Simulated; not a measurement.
The reference is Ge in the diamond structure (space group Fd-3m, No. 227; a = 5.700 Å).

Now apply this change: cell and atoms relaxed at P = 10 GPa.

Levels (PAW): PBE-D3(BJ) (420 eV, without spin-orbit coupling); HSE06 (420 eV, no spin-orbit coupling); PBE+SOC (420 eV, spin-orbit coupling included); HSE06+SOC (420 eV, with spin-orbit coupling).

One geometry, relaxed with PBE-D3(BJ), under each level:

Notes on the quantities. electron mass: principal values; hole mass: degenerate bands, along [100].

The valence-band top lists the three highest levels at Γ (Kramers pairs under SOC), from the VBM.

| level | band gap | lowest conduction level above the VBM at special points | valence-band top at Γ | electron mass | hole mass |
|---|---|---|---|---|---|
| PBE-D3(BJ) | 0.42 eV | L 0.49 eV; X 0.61 eV; Γ 0.93 eV | 0.00, 0.00, 0.00 eV | 0.18, 0.18, 0.93 mₑ | – |
| HSE06 | [?] | [?] | – | – | – |
| PBE+SOC | 0.31 eV | L 0.39 eV; X 0.51 eV; Γ 0.83 eV; K 0.98 eV | 0.00, 0.00, -0.31 eV | 0.18, 0.18, 0.93 mₑ | 0.052, 0.18 mₑ |
| HSE06+SOC | 0.80 eV | L 1.04 eV; X 1.01 eV; Γ 1.76 eV | 0.00, 0.00, -0.34 eV | – | – |

**Question.** Give the withheld HSE06 results.

**Answer.** 
- HSE06, band gap: 0.91 eV
- HSE06, lowest conduction level above the VBM at special points: L 1.16 eV; X 1.12 eV; Γ 1.87 eV

Some levels are single points on a geometry relaxed with another level. HSE06 was sampled on its mesh, a few special points and the semilocal edge points, so its gap is an upper bound. The spin-orbit shifts are approximate. Effective masses come from finite differences of ±0.01 Å⁻¹. One number stands for values within 4 % of each other. Relaxations keep the symmetry of their start, so a distortion to a lower symmetry or another phase is not found. The base started in C2/m and relaxed to Fd-3m at this level. Whether a small gap is open or closed can change with the level of theory.
